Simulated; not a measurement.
**How far to go with shifted k-point meshes: Bi2Se3 (R3m, 5 atoms in the cell)**

```
CELL_PARAMETERS angstrom
      9.66929    -2.08035     0.00000
      9.66929     2.08035     0.00000
      9.22170     0.00000     3.57537
ATOMIC_POSITIONS crystal
  Bi 0.40274 0.40274 0.40274
  Bi 0.59900 0.59900 0.59900
  Se 0.00000 0.00000 0.00000
  Se 0.21200 0.21200 0.21200
  Se 0.78800 0.78800 0.78800
```

Level of theory: PBE (plane waves, PAW).

Base settings: basis.ecutwfc = 420 eV; kpoints.mp_grid.grid = 6 6 6; hamiltonian.xc = pbe; hamiltonian.pseudopotentials = {kind: paw} (the program's default PAW files); scf.occupations.method = fermi_dirac; scf.occupations.width = 0.02 eV.

In this ladder: kpoints.mp_grid.shift = 0.5 0.5 0.5.

Only quantities that move along the ladder and can be compared are tabulated.

The count of work is k-points × plane waves × bands × iterations; it is no time. Core times come from one kind of shared machine, to one figure; runs under 30 s give none.

The starting cell has typed, rounded lattice constants, without a prior relaxation at this level. Its lattice was rescaled by up to half a per cent. One atom was moved a little off its site on purpose. The program's pressure includes its estimate of the finite-basis (Pulay) stress.

Steps (kpoints.mp_grid.grid): 2 2 2; 3 3 3; 4 4 4; 5 5 5; 6 6 6; 7 7 7; 8 8 8; 9 9 9; 10 10 10; 11 11 11; 12 12 12; 13 13 13; 15 15 15; 16 16 16; 18 18 18; 20 20 20.

What is the coarsest kpoints.mp_grid.grid that holds the free energy within 0.5 meV/atom of the last step, with all finer ones?

6 6 6, at 0.036 of the last step's count of work; the step before is off by 0.99 meV/atom.

What is the coarsest kpoints.mp_grid.grid that holds the forces within 0.01 eV/Å of the last step, with all finer ones?

9 9 9, at 0.11 of the last step's count of work and about 0.2 of the last step's time; the step before is off by 0.011 eV/Å.

What is the coarsest kpoints.mp_grid.grid that holds the pressure within 0.2 GPa of the last step, with all finer ones?

3 3 3, at 0.0078 of the last step's count of work; the step before is off by 1.4 GPa.

| kpoints.mp_grid.grid | free energy less the last step's (meV/atom) | pressure (GPa) | largest difference of a force vector from the last step's (eV/Å) | count of work / last | core time / last (rough) |
|---|---|---|---|---|---|
| 2 2 2 | 151.29 | 3.39 | 0.336 | 0.0033 | – |
| 3 3 3 | 2.81 | 1.91 | 0.126 | 0.0078 | – |
| 4 4 4 | -2.85 | 1.89 | 0.072 | 0.013 | – |
| 5 5 5 | -0.99 | 1.96 | 0.064 | 0.025 | – |
| 6 6 6 | 0.08 | 2.01 | 0.036 | 0.036 | – |
| 7 7 7 | 0.15 | 2.03 | 0.021 | 0.057 | – |
| 8 8 8 | -0.05 | 2.03 | 0.011 | 0.078 | 0.1 |
| 9 9 9 | -0.14 | 2.03 | 0.005 | 0.11 | 0.2 |
| 10 10 10 | -0.11 | 2.03 | 0.003 | 0.14 | 0.2 |
| 11 11 11 | -0.07 | 2.03 | 0.001 | 0.19 | 0.2 |
| 12 12 12 | -0.04 | 2.03 | 0.001 | 0.24 | 0.2 |
| 13 13 13 | -0.02 | 2.03 | 0.000 | 0.30 | 0.5 |
| 15 15 15 | 0.00 | 2.03 | 0.000 | 0.45 | 0.6 |
| 16 16 16 | 0.00 | 2.03 | 0.000 | 0.53 | 0.5 |
| 18 18 18 | 0.00 | 2.03 | 0.000 | 0.74 | 0.8 |
| 20 20 20 | 0.00 | 2.03 | 0.000 | 1.0 | 1 |

Keys are those of the program.
